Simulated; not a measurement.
# ZnGeP2, response to strain

The reference is ZnGeP2 in the chalcopyrite structure (space group I-42d, No. 122; a = 5.4999 Å, c = 10.8444 Å). Axes: x, y, z lie along a, b, c of the conventional cell.

Strains are applied to the cell and any free atomic positions relax.

Level of theory: PBE, without spin-orbit coupling.

Notes on the quantities. energy relative to the base: free energy F; band gap: an upper bound: an edge found on the path is not a true extremum; the base alone; pressure: mean of the normal stresses, compression positive.

```json
[
 {"case": "base", "energy relative to the base": "0 meV/atom", "band gap": "1.14 eV", "pressure": "0.00 GPa", "volume per atom": "20.50 Å³"},
 {"case": "isotropic strain −1.07 %", "energy relative to the base": "+5.1 meV/atom", "band gap": "1.19 eV", "pressure": "2.58 GPa", "volume per atom": "19.85 Å³"},
 {"case": "isotropic strain +1.21 %", "energy relative to the base": "+6.0 meV/atom", "band gap": "0.93 eV", "pressure": "-2.46 GPa", "volume per atom": "21.26 Å³"},
 {"case": "uniaxial strain ε_zz = +4.22 %", "energy relative to the base": "+13 meV/atom", "band gap": "0.83 eV", "pressure": "-2.81 GPa", "volume per atom": "21.37 Å³"}
]
```

No phonon test of stability was made.
